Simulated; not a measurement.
Consider a (001) superlattice of 6 layers of CdS and 6 of ScAs (both in the rock salt type), in-plane lattice that of CdS; the cell holds Cd6S6Sc6As6 (CdS and ScAs held in this type, which need not be the stable form).

All values below come from PBE (plane waves to 420 eV, PAW). No spin–orbit coupling. Its k-point mesh 10×10×1, Fermi–Dirac width 0.05 eV.

**Question.** Predict its period and gap.

**Answer.** period: 33.03 Å
in-plane lattice vector: 3.886 Å
PBE gap of the superlattice by band count: none or nearly none, so that it is metallic at this level
